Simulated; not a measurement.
System: antifluorite K₂O. Method: Hartree–Fock (plane waves, PAW).

Numerical settings: plane-wave cutoff 460 eV, 8×8×8 k mesh, Fermi–Dirac smearing 0.01 eV, scalar-relativistic PAW data made under PBE.

The cell has the measured lattice parameters. Conventional cell: a = 6.4401 Å, b = 6.4401 Å, c = 6.4401 Å, α = 90.00°, β = 90.00°, γ = 90.00°.

```
K2O
1.0
    0.00000     3.22005     3.22005
    3.22005     0.00000     3.22005
    3.22005     3.22005     0.00000
K O
2 1
Direct
  0.25000   0.25000   0.25000
  0.75000   0.75000   0.75000
  0.00000   0.00000   0.00000
```

Task: List the 11 lowest band energies at Γ above −25 eV (eV, relative to the valence band maximum), grouping those that round alike.

Result: At Γ: -19.92, -15.99 (×3), -15.21 (×3), -0.46 (×3), 10.03.

Note: cell and atoms aren't relaxed at this level (pressure 0.7 GPa).
